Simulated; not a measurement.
Levels about the gap of amorphous Si$_{20}$Ti$_{4}$O$_{48}$ (72 atoms in a cell of 1095 Å³, 2.31 g/cm³; zone centre alone, so wide bands show as single levels with stretches between that a denser mesh fills), at the geometry that PBE relaxed, where it gives 0.0 GPa on a denser mesh. The participation number counts the atoms over which a state spreads; weights are charges in smoothed Voronoi cells. The levels come from a single point, so bond lengths are those of that geometry. Method of the levels: PBE, scalar-relativistic without spin-orbit coupling. Sampling: the zone centre alone; Fermi-Dirac width 0.02 eV; no spin polarisation. At PBE the levels at both edges of the gap are localised (the highest filled one a band-tail state on O, the lowest empty ones d states of the dilute, four-coordinated Ti atoms, which are no defects), and the nearest spread-out levels lie 5.4 eV apart at the zone centre.

The cell was made by melting and quenching with the CHGNet potential and then relaxed with DFT. O atoms were pushed apart under 1.9 Å during the dynamics, to hinder bonds among them. The hot cell started wider than the set density and was brought back towards it in steps. It is the lowest in DFT energy of 2 quenches. It is a model cell: composition and starting density were chosen by hand, and all elements were melted together. No dispersion term was used. Its density started from a set value of 2.47 and ended at 2.31 g/cm³. Cooling (nominally 470 K/ps over its main leg) ran many orders faster than in experiment, which tends to leave more defects and strain. Values belong to this one cell and scatter from quench to quench. Volume and shape were free in the relaxation.

```csv
"E - E(highest filled), eV",filling,participation number,largest on,weight O,weight Ti,weight Si
-0.21,filled,19.9,"O, 2 neighbours",0.96,0.01,0.03
-0.19,filled,27.2,"O, 2 neighbours",0.96,0.01,0.03
-0.15,filled,24.6,"O, 2 neighbours",0.96,0.01,0.03
-0.11,filled,22.7,"O, 2 neighbours",0.96,0.01,0.03
-0.07,filled,19.6,"O, 2 neighbours",0.96,0.01,0.03
-0.05,filled,23.1,"O, 2 neighbours",0.96,0.01,0.02
0.00,filled,6.3,"O, 2 neighbours",0.95,0.02,0.03
3.95,empty,2.3,"Ti, 4 neighbours",0.23,0.75,0.03
3.99,empty,2.5,"Ti, 4 neighbours",0.22,0.75,0.03
4.08,empty,2.0,"Ti, 4 neighbours",0.22,0.75,0.03
4.12,empty,2.4,"Ti, 4 neighbours",0.22,0.75,0.03
4.20,empty,5.7,"Ti, 4 neighbours",0.23,0.74,0.03
4.22,empty,4.7,"Ti, 4 neighbours",0.23,0.75,0.03
4.29,empty,3.3,"Ti, 4 neighbours",0.24,0.73,0.02
```

Most localised among these is the empty level at +4.08 eV, on a Ti atom, which has 4 neighbours (O 1.79 Å, O 1.84 Å, O 1.84 Å, O 1.85 Å).
